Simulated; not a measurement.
Start of a relaxation of Bi-slab on WSe2 (a run towards one local minimum of the spacing) (WSe2 trigonal-prismatic (1H); the planes next to the gap being Se below and Bi above; layers strained to one cell):

```
CELL_PARAMETERS angstrom
      8.69255     0.00000     0.00000
     -4.34628     7.52797     0.00000
      0.00000     0.00000    33.66000
ATOMIC_POSITIONS crystal
  Se 0.33333 0.66667 0.26738
  Se 0.19048 0.95238 0.26738
  Se 0.47619 0.38095 0.26738
  Se 0.76190 0.80952 0.26738
  Se 0.61905 0.09524 0.26738
  Se 0.90476 0.52381 0.26738
  Se 0.04762 0.23809 0.26738
  W  0.38095 0.90476 0.31729
  W  0.23809 0.19048 0.31729
  W  0.52381 0.61905 0.31729
  W  0.80952 0.04762 0.31729
  W  0.66667 0.33333 0.31729
  W  0.95238 0.76190 0.31729
  W  0.09524 0.47619 0.31729
  Se 0.33333 0.66667 0.36720
  Se 0.19048 0.95238 0.36720
  Se 0.47619 0.38095 0.36720
  Se 0.76190 0.80952 0.36720
  Se 0.61905 0.09524 0.36720
  Se 0.90476 0.52381 0.36720
  Se 0.04762 0.23809 0.36720
  Bi 0.16667 0.33333 0.45336
  Bi 0.16667 0.83333 0.45336
  Bi 0.66667 0.33333 0.45336
  Bi 0.66667 0.83333 0.45336
  Bi 0.33333 0.66667 0.50089
  Bi 0.33333 0.16667 0.50089
  Bi 0.83333 0.66667 0.50089
  Bi 0.83333 0.16667 0.50089
  Bi 0.50000 0.50000 0.56922
  Bi 0.50000 0.00000 0.56922
  Bi 0.00000 0.50000 0.56922
  Bi 0.00000 0.00000 0.56922
  Bi 0.16667 0.33333 0.61676
  Bi 0.16667 0.83333 0.61676
  Bi 0.66667 0.33333 0.61676
  Bi 0.66667 0.83333 0.61676
  Bi 0.33333 0.66667 0.68509
  Bi 0.33333 0.16667 0.68509
  Bi 0.83333 0.66667 0.68509
  Bi 0.83333 0.16667 0.68509
  Bi 0.50000 0.50000 0.73262
  Bi 0.50000 0.00000 0.73262
  Bi 0.00000 0.50000 0.73262
  Bi 0.00000 0.00000 0.73262
```

Method: PBE+D3(BJ) (plane waves to 420 eV, PAW). No spin–orbit coupling. Its k-point mesh 5×5×1, Fermi–Dirac width 0.05 eV. A dipole correction is on.

Held fixed: the whole cell; x and y of atoms 38, 39, 40, 41, 42, 43, 44, 45 are held; free forces relaxed under 0.02 eV/Å.

Task: What does it relax into, and how much energy is released?

Result: The energy falls by 1.043 eV, and the end has space group P3, which the start had and the run cannot lower; the largest move of an atom within the cell is 0.655 Å (Bi45).

```
CELL_PARAMETERS angstrom
      8.69255     0.00000     0.00000
     -4.34628     7.52797     0.00000
      0.00000     0.00000    33.66000
ATOMIC_POSITIONS crystal
  Se 0.33333 0.66667 0.25762
  Se 0.19152 0.95299 0.25719
  Se 0.47726 0.38198 0.25739
  Se 0.76146 0.80848 0.25719
  Se 0.61802 0.09529 0.25739
  Se 0.90471 0.52274 0.25739
  Se 0.04701 0.23854 0.25719
  W  0.38104 0.90486 0.30763
  W  0.23840 0.19175 0.30707
  W  0.52382 0.61896 0.30763
  W  0.80825 0.04666 0.30707
  W  0.66667 0.33333 0.30766
  W  0.95334 0.76160 0.30707
  W  0.09514 0.47618 0.30763
  Se 0.33333 0.66667 0.35803
  Se 0.19052 0.95457 0.35699
  Se 0.47537 0.38081 0.35778
  Se 0.76405 0.80948 0.35699
  Se 0.61919 0.09456 0.35778
  Se 0.90544 0.52463 0.35778
  Se 0.04543 0.23595 0.35699
  Bi 0.18160 0.34828 0.45241
  Bi 0.16669 0.81840 0.45241
  Bi 0.66667 0.33333 0.44972
  Bi 0.65172 0.83331 0.45241
  Bi 0.33333 0.66667 0.50766
  Bi 0.33399 0.16047 0.50061
  Bi 0.82649 0.66601 0.50061
  Bi 0.83953 0.17351 0.50061
  Bi 0.50048 0.49458 0.57644
  Bi 0.50542 0.00590 0.57644
  Bi 0.99410 0.49952 0.57644
  Bi 0.00000 0.00000 0.57491
  Bi 0.16395 0.33248 0.62598
  Bi 0.16853 0.83605 0.62598
  Bi 0.66667 0.33333 0.62894
  Bi 0.66752 0.83147 0.62598
  Bi 0.33333 0.66667 0.70082
  Bi 0.33333 0.16667 0.70110
  Bi 0.83333 0.66667 0.70110
  Bi 0.83333 0.16667 0.70110
  Bi 0.50000 0.50000 0.75188
  Bi 0.50000 0.00000 0.75188
  Bi 0.00000 0.50000 0.75188
  Bi 0.00000 0.00000 0.75208
```
